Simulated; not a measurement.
Here is the system:

```
Ge
1.0
    0.07399     2.89771     2.89771
    2.89771     0.07399     2.89771
    2.89771     2.89771     0.07399
Ge
2
Direct
  0.00159   0.00159   0.00159
  0.24841   0.24841   0.24841
```

Level of theory: PBE with spin-orbit coupling, rigid bands (plane waves, PAW). Condition of this run: uniaxial stress along [111] of -4.2 GPa (compression positive) (the target of the relaxation). Cell: cell and atoms relaxed with PBEsol, then loaded as said.

### Question
Is this a good metal at this level?

### Answer
No. No gap is resolved, and few carriers conduct, as in a semimetal or a zero-gap semiconductor. N(E_F) = 0.064 states/eV a cell at 300 K and the Drude plasma energy along the best axis is 0.90 eV, several times under that of a simple or noble metal.
